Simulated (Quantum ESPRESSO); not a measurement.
Quantum ESPRESSO run on BePd (Pm-3m, 2 atoms in the cell): zone-centre phonon calculation.

Method: LDA (PZ), GBRV 1.5 ultrasoft (LDA) pseudopotentials (plane waves; Quantum ESPRESSO).

```xyz
2
Lattice="2.8032 0.0000 0.0000 0.0000 2.8032 0.0000 0.0000 0.0000 2.8032" Properties=species:S:1:pos:R:3 pbc="T T T"
Be     0.0000     0.0000     0.0000
Pd     1.4016     1.4016     1.4016
```

Reference input (self-consistent single point, DFT, LDA (PZ), plane waves, GBRV 1.5 ultrasoft (LDA) pseudopotentials): ecutwfc = 40 Ry; ecutrho = 320 Ry; occupations = smearing; smearing = fd; degauss = 0.0073499 Ry; potentials = {Be: be_lda_v1.4.uspp.F.UPF, Pd: pd_lda_v1.4.uspp.F.UPF}; K_POINTS = automatic 12 12 12 0 0 0; conv_thr = 1e-10 Ry; mixing_beta = 0.4. This run's input differs from it in these lines:

```diff
@@ -19,3 +19,3 @@
 &electrons
-    conv_thr = 1e-10,
+    conv_thr = 7.3e-13,
     mixing_beta = 0.4,
```

Step 2 (ph.x):

```fortran
phonons at the zone centre
&inputph
    outdir = './tmp/',
    tr2_ph = 1.0d-14,
    fildyn = 'dyn.G',
/
0.0 0.0 0.0
```

Step 3 (dynmat.x):

```fortran
&input
    fildyn = 'dyn.G',
    asr = 'simple',
/
```

Log, with long lists cut:

Output of step 1:

```
     Self-consistent Calculation

     iteration #  1     ecut=    40.00 Ry     beta= 0.40

     negative rho (up, down):  7.471E-02 0.000E+00

     total energy              =    -225.93288981 Ry
     estimated scf accuracy    <       2.74102487 Ry

     iteration #  2     ecut=    40.00 Ry     beta= 0.40

     negative rho (up, down):  7.624E-02 0.000E+00

     total energy              =    -226.77519517 Ry
     estimated scf accuracy    <       0.78306175 Ry

     iteration #  3     ecut=    40.00 Ry     beta= 0.40

     negative rho (up, down):  7.686E-02 0.000E+00

     total energy              =    -226.88389489 Ry
     estimated scf accuracy    <       0.01113524 Ry

   [... 7 blocks of this kind left out ...]

     iteration # 11     ecut=    40.00 Ry     beta= 0.40

     negative rho (up, down):  7.785E-02 0.000E+00

     total energy              =    -226.88545455 Ry
     estimated scf accuracy    <          4.2E-11 Ry

     iteration # 12     ecut=    40.00 Ry     beta= 0.40

     negative rho (up, down):  7.785E-02 0.000E+00
     End of self-consistent calculation

     the Fermi energy is    16.3473 ev

!    total energy              =    -226.88545455 Ry
     estimated scf accuracy    <          6.5E-14 Ry
     smearing contrib. (-TS)   =      -0.00187879 Ry
     internal energy E=F+TS    =    -226.88357575 Ry

     convergence has been achieved in  12 iterations

     negative rho (up, down):  7.785E-02 0.000E+00

     Forces acting on atoms (cartesian axes, Ry/au):

     atom    1 type  1   force =     0.00000000    0.00000000    0.00000000
     atom    2 type  2   force =     0.00000000    0.00000000    0.00000000

     Total force =     0.000000     Total SCF correction =     0.000000

     negative rho (up, down):  7.785E-02 0.000E+00
          total   stress  (Ry/bohr**3)                   (kbar)     P=      -58.90
  -0.00040037   0.00000000   0.00000000          -58.90        0.00        0.00
   0.00000000  -0.00040037   0.00000000            0.00      -58.90        0.00
   0.00000000   0.00000000  -0.00040037            0.00        0.00      -58.90

   JOB DONE.
```

Output of step 2:

```
     Reading xml data from directory:

     ./tmp/pwscf.save/

     G-vector sticks info
     --------------------
     sticks:   dense  smooth     PW     G-vecs:    dense   smooth      PW
     Sum         717     357    121                14363     5041    1021

     negative rho (up, down):  7.785E-02 0.000E+00
     Reading collected, re-writing distributed wavefunctions in ./tmp/

     Number and degeneracy of irreps per q-point
       N         xq(1)         xq(2)         xq(3)   N irreps
       1   0.000000000   0.000000000   0.000000000       2
        3   3

     Calculation of q =    0.0000000   0.0000000   0.0000000

     phonons at the zone centre

     bravais-lattice index     =            1
     lattice parameter (alat)  =       5.2973  a.u.
   [... lines left out ...]
     Q(r) pseudized with  8 coefficients,  rinner =    1.130   1.130   1.130
                                                       1.130   1.130

     Mode symmetry, O_h (m-3m)  point group:

     Atomic displacements:
     There are    2 irreducible representations

     Representation     1      3 modes -  To be done

     Representation     2      3 modes -  To be done

     Alpha used in Ewald sum =   2.8000

     negative rho (up, down):  7.785E-02 0.000E+00
     Representation #   1 modes #   1   2   3

     Self-consistent Calculation

      iter #   1   av.it.:   7.7
      thresh= 1.000E-02 alpha_mix =  0.700 |ddv_scf|^2 =  1.073E-05

      iter #   2   av.it.:  11.1
      thresh= 3.276E-04 alpha_mix =  0.700 |ddv_scf|^2 =  7.552E-07

   [... 3 blocks of this kind left out ...]

      iter #   6   av.it.:  11.5
      thresh= 3.420E-08 alpha_mix =  0.700 |ddv_scf|^2 =  9.678E-17
     End of self-consistent calculation

     Convergence has been achieved

     Representation #   2 modes #   4   5   6

     Self-consistent Calculation

      iter #   1   av.it.:   5.9
      thresh= 1.000E-02 alpha_mix =  0.700 |ddv_scf|^2 =  6.380E-07

      iter #   2   av.it.:  10.9
      thresh= 7.987E-05 alpha_mix =  0.700 |ddv_scf|^2 =  3.097E-08

   [... 3 blocks of this kind left out ...]

      iter #   6   av.it.:  11.3
      thresh= 3.041E-08 alpha_mix =  0.700 |ddv_scf|^2 =  5.816E-16

     End of self-consistent calculation

     Convergence has been achieved

     Number of q in the star =    1
     List of q in the star:
          1   0.000000000   0.000000000   0.000000000

     Diagonalizing the dynamical matrix

     q = (    0.000000000   0.000000000   0.000000000 )

 **************************************************************************
   [... lines left out ...]
     freq (    3) =      -0.195922 [THz] =      -6.535259 [cm-1]
     freq (    4) =      10.825118 [THz] =     361.087054 [cm-1]
     freq (    5) =      10.825118 [THz] =     361.087054 [cm-1]
     freq (    6) =      10.825118 [THz] =     361.087054 [cm-1]
 **************************************************************************

     Mode symmetry, O_h (m-3m)  point group:

     freq (   1-   3) =         -6.5  [cm-1]   --> T_1u G_15  G_4- I
     freq (   4-   6) =        361.1  [cm-1]   --> T_1u G_15  G_4- I
   JOB DONE.
```

Output of step 3:

```
     diagonalizing the dynamical matrix ...

 q =      0.00000000     0.00000000     0.00000000
 **************************************************************************
     freq (    1) =       0.000000 [THz] =       0.000001 [cm-1]
 ( -0.707107   0.000000     0.000000   0.000000     0.000000   0.000000   )
 ( -0.707107   0.000000     0.000000   0.000000     0.000000   0.000000   )
     freq (    2) =       0.000000 [THz] =       0.000001 [cm-1]
 (  0.000000   0.000000     0.000000   0.000000    -0.707107   0.000000   )
 (  0.000000   0.000000     0.000000   0.000000    -0.707107   0.000000   )
     freq (    3) =       0.000000 [THz] =       0.000002 [cm-1]
 (  0.000000   0.000000     0.707107   0.000000     0.000000   0.000000   )
 (  0.000000   0.000000     0.707107   0.000000     0.000000   0.000000   )
     freq (    4) =      10.817142 [THz] =     360.821003 [cm-1]
 (  0.000000   0.000000     0.996433   0.000000     0.000000   0.000000   )
 (  0.000000   0.000000    -0.084383   0.000000     0.000000   0.000000   )
     freq (    5) =      10.817142
     Polarizability (A^3 units)
     multiply by 1.000000 for Clausius-Mossotti correction
         0.000000    0.000000    0.000000
         0.000000    0.000000    0.000000
         0.000000    0.000000    0.000000

     IR activities are in (D/A)^2/amu units

# mode   [cm-1]    [THz]      IR
    1      0.00    0.0000    0.0000
    2      0.00    0.0000    0.0000
    3      0.00    0.0000    0.0000
    4    360.82   10.8171    0.0000
    5    360.82   10.8171    0.0000
    6    360.82   10.8171    0.0000

   JOB DONE.
```

The run converged in 12 iterations. 

Summary of the result:
- Free energy E − TS = -3086.9339 eV
- Fermi level (on the code's own zero) = 16.35 eV
- Pressure = -5.89 GPa
- Zone-centre frequencies (cm⁻¹; negative means imaginary) = 0, 0, 0, 361, 361, 361

The starting cell comes from a database of computed structures (which also holds hypothetical and non-ambient phases and stackings), without a prior relaxation at this level. Its lattice was rescaled by up to half a per cent. Spin polarisation is off. With a pressure of about -6 GPa the cell is away from its equilibrium volume at this level.
